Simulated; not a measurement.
Start from BN (space group P6/mmm, No. 191; a hypothetical phase, not in the database extracts checked; made of chains).

```
CELL_PARAMETERS angstrom
      4.53785     0.00000     0.00000
     -2.26893     3.92990     0.00000
      0.00000     0.00000     2.62205
ATOMIC_POSITIONS crystal
  B  0.00000 0.00000 0.50000
  N  0.00000 0.00000 0.00000
```

Cartesian axes are those of the cell as printed.

The values are results of PBE (PAW, no spin-orbit coupling), not measurements.

It is then changed as follows: the symmetric strain tensor [-0.0058 0.0125 0.0019; 0.0125 0.0079 -0.0079; 0.0019 -0.0079 -0.0005]; the atoms relax in the strained cell.

Question: How does this affect the valley order?

Answer: The valley order (the lowest conduction-band minima on the path, energy above the VBM, named in the base's zone) comes out as L (1/2, 1/2, 1/2) 3.51 eV; L (1/2, 0, 1/2) 3.52 eV; L (0, 1/2, 1/2) 3.52 eV; Γ 4.15 eV. Before the change the three L valleys are equal by symmetry, at 3.51 eV; the strain splits them only slightly.

Question: What does the calculation give for the stress after the change?

Answer: The stress (xx, yy, zz, yz, xz, xy; compression positive) comes out as (0.01, 0.01, 0.36, -0.01, 0.00, 0.00) GPa. The 0.01 GPa along x and y is no effect of the strain: the relaxed base has as much left over. Only the zz stress stands out.

The levels and masses belong to the bands next to the band gap. No phonon test of stability was made. The base started in P3_121 and relaxed to P6/mmm at this level. No dispersion term is included, though the crystal is made of layers, chains or molecules, so its spacings can come out too wide.
